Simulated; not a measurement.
The structure below was relaxed with PBEsol (plane waves to 420 eV, PAW, spin-orbit coupling left out).

Space group Fm-3m (No. 225); a = b = c = 4.1127 Å, α = β = γ = 90.00°

```json
[
 {"atom": "Cu", "site": "4a", "symmetry": "m-3m", "x": "0.0000", "y": "0.0000", "z": "0.0000"},
 {"atom": "N", "site": "4b", "symmetry": "m-3m", "x": "0.5000", "y": "0.5000", "z": "0.5000"}
]
```

Question: Write out a cell with all atoms.

Answer: 
```xyz
8
Lattice="4.1127 0.0000 0.0000 0.0000 4.1127 0.0000 0.0000 0.0000 4.1127" Properties=species:S:1:pos:R:3 pbc="T T T"
Cu     0.0000     0.0000     0.0000
N      2.0564     0.0000     0.0000
Cu     0.0000     2.0564     2.0564
N      2.0564     2.0564     2.0564
Cu     2.0564     0.0000     2.0564
N      0.0000     0.0000     2.0564
Cu     2.0564     2.0564     0.0000
N      0.0000     2.0564     0.0000
```
This is the conventional cell.

Relaxations started from symmetric cells, and stability against distortions was not tested. The final runs are not spin-polarised. The cell is GaN, after this change: Ga → Cu; the result is a hypothetical phase, not in the database extracts checked.

The program is a code for electronic structure.
